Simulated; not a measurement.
CdS (P6_3mc): ε∞ = 6.267, static ε₀ = 9.609, effective LO energy 35.8 meV, electron mass 0.182 mₑ (band masses from HSE06, rigid bands run with cell and atoms relaxed with PBEsol; dielectric constants and zone-centre modes from the program with PBEsol on its own relaxed cell).

Q: Work out the Fröhlich coupling α = (1/ε∞ − 1/ε₀) √(m Ry/ħω_LO) and what it means for transport at 300 K.

A: 1/ε∞ − 1/ε₀ = 0.0555 and √(m × 13.606 eV/ħω) = 8.31, so α = 0.461; in weak coupling the polaron mass is about m(1 + α/6). By the iterated Boltzmann equation for weak coupling, the polar-phonon-limited mobility is 550 cm²/(V·s) at 300 K (1280 at 200 K, 370 at 400 K).

Model: isotropic Fröhlich coupling of one parabolic band to one effective longitudinal optical (LO) phonon, from the dielectric constants and phonon modes at the zone centre, chosen so that α equals the sum over the polar modes. Acoustic, nonpolar, intervalley and impurity scattering are left out, and they lower the mobility further; with several valleys or bands the averaged mass is a rough stand-in. Semilocal functionals tend to overestimate ε∞, which makes α low and the mobility high.
